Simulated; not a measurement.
Step 2 of the relaxation of Mo vacancy + Cu on the Mo site in bcc Mo, charge 0: positions (Å) and forces (eV/Å). Level of theory: PBE, PAW (plane waves to 420 eV). 4×4×4 shifted k-points, no spin polarisation. The relaxation began from host sites. No random moves were made, so the site's symmetry is held.

```
53
Lattice="9.4825 0.0000 0.0000 0.0000 9.4825 0.0000 0.0000 0.0000 9.4825" Properties=species:S:1:pos:R:3:forces:R:3 pbc="T T T"
Cu     1.5377     1.5377     1.5377    0.0177    0.0177    0.0177
Mo    -0.0354    -0.0354     3.1625    0.3151    0.3151    0.1420
Mo     1.5697     1.5697     4.6482    0.1515    0.1515    0.6857
Mo     0.0062     0.0062     6.3794   -0.1100   -0.1100   -0.2206
Mo     1.5205     1.5205     8.0253    0.4249    0.4249   -0.6182
Mo    -0.0354     3.1625    -0.0354    0.3151    0.1420    0.3151
Mo     1.5697     4.6482     1.5697    0.1515    0.6857    0.1515
Mo    -0.0366     3.1513     3.1513    0.5232    0.0086    0.0086
Mo     1.5446     4.7378     4.7378    0.3119    0.0761    0.0761
Mo     0.0213     3.1209     6.3418   -0.2241    0.3925   -0.2668
Mo     1.5593     4.7450     7.9240    0.2474   -0.0307   -0.2605
Mo     0.0062     6.3794     0.0062   -0.1100   -0.2206   -0.1100
Mo     1.5205     8.0253     1.5205    0.4249   -0.6182    0.4249
Mo     0.0213     6.3418     3.1209   -0.2241   -0.2668    0.3925
Mo     1.5593     7.9240     4.7450    0.2474   -0.2605   -0.0307
Mo     0.0160     6.3474     6.3474   -0.1552   -0.2565   -0.2565
Mo     1.5450     7.9555     7.9555    0.2932   -0.5153   -0.5153
Mo     3.1625    -0.0354    -0.0354    0.1420    0.3151    0.3151
Mo     4.6482     1.5697     1.5697    0.6857    0.1515    0.1515
Mo     3.1513    -0.0366     3.1513    0.0086    0.5232    0.0086
Mo     4.7378     1.5446     4.7378    0.0761    0.3119    0.0761
Mo     3.1209     0.0213     6.3418    0.3925   -0.2241   -0.2668
Mo     4.7450     1.5593     7.9240   -0.0307    0.2474   -0.2605
Mo     3.1513     3.1513    -0.0366    0.0086    0.0086    0.5232
Mo     4.7378     4.7378     1.5446    0.0761    0.0761    0.3119
Mo     3.1935     3.1935     3.1935   -0.1765   -0.1765   -0.1765
Mo     4.7460     4.7460     4.7460   -0.0469   -0.0469   -0.0469
Mo     3.1207     3.1207     6.3665    0.4111    0.4111   -0.3572
Mo     4.7568     4.7568     7.9213   -0.1407   -0.1407   -0.2877
Mo     3.1209     6.3418     0.0213    0.3925   -0.2668   -0.2241
Mo     4.7450     7.9240     1.5593   -0.0307   -0.2605    0.2474
Mo     3.1207     6.3665     3.1207    0.4111   -0.3572    0.4111
Mo     4.7568     7.9213     4.7568   -0.1407   -0.2877   -0.1407
Mo     3.1272     6.3377     6.3377    0.3870   -0.1585   -0.1585
Mo     4.7385     7.9033     7.9033   -0.0136   -0.0765   -0.0765
Mo     6.3794     0.0062     0.0062   -0.2206   -0.1100   -0.1100
Mo     8.0253     1.5205     1.5205   -0.6182    0.4249    0.4249
Mo     6.3418     0.0213     3.1209   -0.2668   -0.2241    0.3925
Mo     7.9240     1.5593     4.7450   -0.2605    0.2474   -0.0307
Mo     6.3474     0.0160     6.3474   -0.2565   -0.1552   -0.2565
Mo     7.9555     1.5450     7.9555   -0.5153    0.2932   -0.5153
Mo     6.3418     3.1209     0.0213   -0.2668    0.3925   -0.2241
Mo     7.9240     4.7450     1.5593   -0.2605   -0.0307    0.2474
Mo     6.3665     3.1207     3.1207   -0.3572    0.4111    0.4111
Mo     7.9213     4.7568     4.7568   -0.2877   -0.1407   -0.1407
Mo     6.3377     3.1272     6.3377   -0.1585    0.3870   -0.1585
Mo     7.9033     4.7385     7.9033   -0.0765   -0.0136   -0.0765
Mo     6.3474     6.3474     0.0160   -0.2565   -0.2565   -0.1552
Mo     7.9555     7.9555     1.5450   -0.5153   -0.5153    0.2932
Mo     6.3377     6.3377     3.1272   -0.1585   -0.1585    0.3870
Mo     7.9033     7.9033     4.7385   -0.0765   -0.0765   -0.0136
Mo     6.3450     6.3450     6.3450   -0.2379   -0.2379   -0.2379
Mo     7.9279     7.9279     7.9279   -0.2224   -0.2224   -0.2224
```

The cell's energy here lies 0.57 eV above the relaxed end, reached after 8 steps.
